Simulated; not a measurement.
Starting geometry of a relaxation of a model of amorphous W₁₆O₄₆, as a machine-learned potential (CHGNet) left it. It is a model cell: composition and starting density were chosen by hand, and all elements were melted together. Formal charges leave 4 electrons over.

```xyz
62
Lattice="10.1256 0.0000 0.0000 0.0000 10.1256 0.0000 0.0000 0.0000 10.1256" Properties=species:S:1:pos:R:3 pbc="T T T"
W      2.1347     2.5874     3.0980
W      6.2042     1.6983     7.7780
W      1.4303     4.9316     8.4407
W      8.3578     4.2378     6.3601
W      9.0721     0.5426     7.1172
W      8.8219     7.3987     5.1758
W      5.7934     3.1646     2.7007
W      8.5136     2.2937     3.7893
W      3.5697     6.0330     2.7750
W      4.9304     4.7429     9.6099
W      3.3631     7.9913     5.0651
W      2.5338     1.5995     6.7682
W      2.0438     9.2278     1.9629
W      1.9777     8.5693     8.4297
W      5.7870     9.9108     0.8481
W      8.5031     8.6658     1.7616
O      2.4626     0.3276     8.1671
O      8.1420     7.5605     3.4773
O      4.0905     5.7471     0.9752
O      0.9845     4.3903    10.0191
O      6.7614     3.4796     6.9153
O      7.8140     3.2120     2.3111
O      8.5472     4.4173     4.5455
O      4.8249     8.3286     5.9380
O      8.8078     2.2334     5.7713
O      7.0232     0.3921     6.7186
O      2.9991     6.1578     4.7820
O      0.7069     1.0457     6.4303
O      4.3977     1.5124     6.7683
O      5.1004     4.7965     3.3186
O      8.9104     7.3835     0.6679
O      6.0210     1.2757     1.8229
O      2.5422     2.1955     4.9462
O      7.9544     6.2453     6.3628
O      0.1415     9.0713     2.4045
O      1.5498     8.9714     0.1196
O      4.0818     2.4459     2.7655
O      4.0119     9.5522     1.2384
O      2.1374     3.1365     7.6352
O      2.3333     4.4346     2.7814
O      7.9333     9.9913     0.5993
O     10.0175     4.5191     7.3735
O      5.0977     3.0389     8.8005
O      2.2174     7.2283     2.2094
O      6.1425     5.7626     8.9234
O      1.0951     6.7861     8.4598
O      8.3747     0.5795     3.3084
O      0.3030     6.7697     4.9906
O      2.6840     9.3347     3.8593
O      3.5797     7.9931     8.7485
O      4.5474     7.4704     3.3742
O      5.8509     3.8954     0.9328
O      5.6986     0.3357     9.1843
O      1.8718     1.1034     1.9807
O      3.3180     5.1658     8.5886
O      6.5080     2.4828     4.3010
O      2.1023     8.4099     6.4552
O      6.4585     8.4129     1.7479
O      8.3113     1.7091     8.3693
O      9.9234     9.5073     8.2038
O      8.9643     9.1342     5.7710
O      0.2077     2.6359     3.4540
```

The numbers are results of PBE, scalar-relativistic without spin-orbit coupling (plane waves to 420 eV, PAW), not measurements. Sampling: the zone centre alone; Fermi-Dirac width 0.02 eV; no spin polarisation. The cell may change its volume, not its shape.

Bonds are counted up to W-W 3.04 Å, W-O 2.50 Å, O-O 1.58 Å. Two cations that share two anions don't count as bonded, nor two that share one unless they lie closer than W-W 2.95 Å.

Problem. What does the relaxation do?

Solution. The energy falls by 41 meV/atom in 25 steps, and the largest force component goes from 2.32 to 0.018 eV/Å. The run converged. The volume changes by -0.7 %, to 1030.8 Å³ (the energy change holds a step of up to some meV/atom where a fresh plane-wave basis is taken at the new cell). Stress components of up to 1.3 GPa stay. Mean coordination at one set of cut-offs (metal atoms count anions alone where O, N, F or Cl are present): W 5.38 to 5.31, O 1.87 to 1.85. A later run seeded with moments lost them.

Problem. How do the atoms move (Å, apart from the cell's own change and a common shift)?

Solution. 
| atom | dx | dy | dz |
|---|---|---|---|
| O60 | -0.80 | -0.06 | 0.25 |
| O28 | -0.20 | -0.05 | 0.49 |
| O37 | 0.04 | -0.16 | 0.50 |
| O58 | -0.10 | -0.07 | -0.40 |
| W14 | 0.24 | -0.27 | -0.04 |
| O33 | -0.26 | -0.22 | 0.11 |
| O18 | -0.11 | 0.32 | -0.11 |
| O48 | -0.08 | 0.28 | -0.21 |
| O55 | -0.07 | -0.20 | 0.28 |
| W9 | 0.29 | -0.14 | 0.13 |
| O17 | 0.19 | -0.23 | -0.17 |
| O44 | 0.22 | 0.20 | -0.16 |
| O29 | -0.04 | 0.26 | 0.20 |
| O26 | -0.07 | 0.25 | -0.20 |
| O35 | 0.11 | 0.10 | -0.29 |
| O52 | -0.23 | -0.13 | 0.17 |
| O50 | 0.21 | -0.22 | 0.00 |
| O43 | 0.27 | 0.11 | 0.06 |
| O39 | -0.21 | -0.10 | 0.16 |
| O40 | 0.16 | -0.21 | -0.05 |
| W13 | 0.15 | -0.05 | -0.22 |
| O47 | 0.22 | 0.07 | 0.12 |
| W7 | 0.03 | -0.25 | 0.06 |
| O59 | -0.22 | 0.14 | 0.01 |
| W5 | -0.20 | 0.02 | 0.16 |
| O25 | 0.12 | 0.22 | -0.05 |
| W3 | -0.09 | -0.21 | 0.10 |
| O20 | -0.22 | -0.11 | 0.06 |
| O36 | 0.08 | 0.03 | -0.21 |
| W6 | -0.09 | 0.16 | -0.12 |
| O32 | -0.10 | -0.13 | 0.12 |
| O34 | 0.00 | 0.05 | -0.20 |
| O46 | 0.16 | -0.10 | -0.03 |
| O24 | -0.07 | 0.12 | -0.14 |
| W1 | 0.10 | -0.10 | 0.13 |
| O54 | 0.19 | 0.02 | 0.04 |
| O19 | 0.11 | 0.04 | 0.14 |
| O41 | -0.02 | 0.13 | 0.12 |
| O27 | -0.09 | 0.05 | -0.14 |
| O42 | -0.16 | 0.07 | -0.01 |
| O38 | -0.05 | 0.06 | -0.15 |
| W8 | 0.15 | 0.07 | -0.04 |
| W12 | -0.10 | -0.05 | 0.12 |
| O62 | 0.12 | 0.09 | -0.06 |
| O51 | 0.15 | -0.07 | 0.01 |
| O30 | 0.04 | -0.11 | 0.11 |
| O56 | 0.15 | 0.00 | 0.03 |
| W16 | 0.11 | 0.09 | -0.07 |
| O22 | 0.00 | -0.15 | -0.05 |
| O53 | 0.05 | 0.09 | -0.12 |
| O21 | 0.09 | 0.09 | -0.08 |
| W4 | 0.04 | 0.06 | -0.13 |
| O61 | -0.11 | 0.02 | 0.09 |
| O57 | 0.03 | -0.13 | -0.04 |
| O23 | 0.03 | 0.09 | -0.09 |
| W2 | -0.11 | 0.06 | -0.05 |
| O49 | 0.09 | -0.02 | -0.09 |
| O45 | -0.08 | 0.05 | 0.08 |
| W11 | -0.06 | 0.04 | -0.08 |
| W15 | 0.01 | 0.01 | -0.10 |
| O31 | -0.02 | 0.08 | -0.06 |
| W10 | -0.01 | 0.00 | 0.09 |
